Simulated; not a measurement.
An input (PBEsol/PAW, scalar-relativistic without spin-orbit coupling):

Input:
```yaml
crystal:
  lattice:
    - [3.6190216135, 0, 0]
    - [-1.8095108068, 3.1341646542, 0]
    - [0, 0, 7.622221347]
  atoms:
    - { symbol: Ga, position: [0.3333333333, 0.6666666667, 0.0175628801] }
    - { symbol: Ga, position: [0.6666666667, 0.3333333333, 0.5175628801] }
    - { symbol: S, position: [0.3333333333, 0.6666666667, 0.3572371199] }
    - { symbol: S, position: [0.6666666667, 0.3333333333, 0.8572371199] }
basis: { ecutwfc: 420, ecutrho_ratio: 4, xc_grid: 2, fft_grid_basis: typed }
kpoints: { mp_grid: { grid: [15, 15, 6] } }
hamiltonian:
  xc: pbesol
  dispersion: none
  pseudopotentials: { kind: paw }
scf: { occupations: { method: fermi_dirac, width: 0.05 }, convergence: { dr2_threshold: 0.0000000004 } }
output: { forces: true, stress: true }
checkpoint: { write: state.ck, write_every: 1000 }
```

Problem. Which set-up lines will the program print for symmetry, k-points, plane waves at Γ and bands?

Solution. Space group P63mc (ITA 186) with 12 operations, k-points 108 of 1350, 1681 plane waves at Γ, 23 bands.

A substituted structure can be a hypothetical phase: it was relaxed in the symmetry of its start and not tested for stability.
